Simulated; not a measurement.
```
CELL_PARAMETERS angstrom
      3.21633     0.00000     0.00000
      0.00000     6.43267     0.00000
      0.00000     0.00000    27.80833
ATOMIC_POSITIONS crystal
  Zn 0.00000 0.00000 0.00351
  Ga 0.00000 0.50000 0.00171
  N  0.50000 0.00000 0.04310
  N  0.50000 0.50000 0.04051
  Ga 0.50000 0.24611 0.08283
  Ga 0.50000 0.75389 0.08283
  N  0.00000 0.25227 0.12368
  N  0.00000 0.74773 0.12368
  Ga 0.00000 0.00000 0.16432
  Ga 0.00000 0.50000 0.16498
  N  0.50000 0.00000 0.20511
  N  0.50000 0.50000 0.20575
  Ga 0.50000 0.24936 0.24643
  Ga 0.50000 0.75064 0.24643
  N  0.00000 0.24899 0.28719
  N  0.00000 0.75101 0.28719
  Ga 0.00000 0.00000 0.32845
  Ga 0.00000 0.50000 0.32794
  N  0.50000 0.00000 0.36951
  N  0.50000 0.50000 0.36837
  Ga 0.50000 0.25110 0.41001
  Ga 0.50000 0.74890 0.41001
  N  0.00000 0.25484 0.45064
  N  0.00000 0.74516 0.45064
  Zn 0.00000 0.00000 0.49089
  Ga 0.00000 0.50000 0.48857
  O  0.50000 0.00000 0.53607
  O  0.50000 0.50000 0.53125
  Zn 0.50000 0.24641 0.57669
  Zn 0.50000 0.75359 0.57669
  O  0.00000 0.25389 0.61896
  O  0.00000 0.74611 0.61896
  Zn 0.00000 0.00000 0.66065
  Zn 0.00000 0.50000 0.66227
  O  0.50000 0.00000 0.70323
  O  0.50000 0.50000 0.70466
  Zn 0.50000 0.24804 0.74627
  Zn 0.50000 0.75196 0.74627
  O  0.00000 0.24760 0.78892
  O  0.00000 0.75240 0.78892
  Zn 0.00000 0.00000 0.83178
  Zn 0.00000 0.50000 0.83034
  O  0.50000 0.00000 0.87509
  O  0.50000 0.50000 0.87274
  Zn 0.50000 0.25324 0.91589
  Zn 0.50000 0.74676 0.91589
  O  0.00000 0.26371 0.95875
  O  0.00000 0.73629 0.95875
```

All values below come from PBE (plane waves to 420 eV, PAW). Scalar-relativistic, without spin–orbit coupling; PBE gaps are too small against experiment. Its k-point mesh 7×4×1, Fermi–Dirac width 0.01 eV.

Task: This cell holds two materials in layers. Name them, and give its gap.

Result: A (001) superlattice of 6 double layers of GaN and 6 of ZnO (both in the zinc blende type), in-plane lattice that of GaN; at each interface one plane holds the two cations half and half, in a 1x2 pattern; the cell holds Zn12Ga12N12O12 (GaN and ZnO held in this type, which need not be the stable form).
The strain of bulk ZnO held on this lattice, in plane and along the normal is -1.51 %, then +2.17 % and the PBE gap of the superlattice over the mesh and listed points off it is under 0.05 eV, a closing that PBE's small gaps can cause. The slope of the mean potential energy in GaN is +1.4 MV/cm × e and the slope of the mean potential energy in ZnO is -1.4 MV/cm × e.
